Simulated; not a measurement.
A calculation on antifluorite K2S returned lattice constant a 7.337 Å, bulk modulus 20.0 GPa, cohesive energy 2.83 eV/atom, elastic constant C11 36.1 GPa, elastic constant C44 8.95 GPa, Voigt–Reuss–Hill shear modulus 10.1 GPa.

For reference: lattice constant a 7.391 Å (measured, temperature not stated, no zero-point or thermal correction; as tabulated in Syrotyuk et al. (2015), arXiv:1510.06546); cohesive energy 2.9 ± 0.03 eV/atom (worked out here from tabulated enthalpies at 298 K, copied from a table, unchecked, brought to a static lattice with a Debye model, atoms in their spin–orbit ground levels; inputs from the CRC Handbook).

Task: Which level of theory produced these numbers?
A. PBEsol
B. LDA
C. LC-ωPBE
D. B3LYP (VWN-RPA form)

Result: A, PBEsol

The others give: LC-ωPBE 7.391 Å, 20.7 GPa, 2.71 eV/atom, 36.7 GPa, 9.49 GPa, 10.4 GPa; LDA 7.190 Å, 23.5 GPa, 3.11 eV/atom, 39.6 GPa, 9.78 GPa, 10.6 GPa; B3LYP (VWN-RPA form) 7.500 Å, 18.4 GPa, 2.55 eV/atom, 34.8 GPa, 8.86 GPa, 10.1 GPa.

Unless a cell is named, each level is at its own relaxed cell (B3LYP (VWN-RPA form) 35.15, LC-ωPBE 33.65, LDA 30.98, PBEsol 32.91 Å³/atom).

The program's density-functional and Hartree–Fock values are scalar-relativistic unless marked +SOC, with PAW data made under PBE.
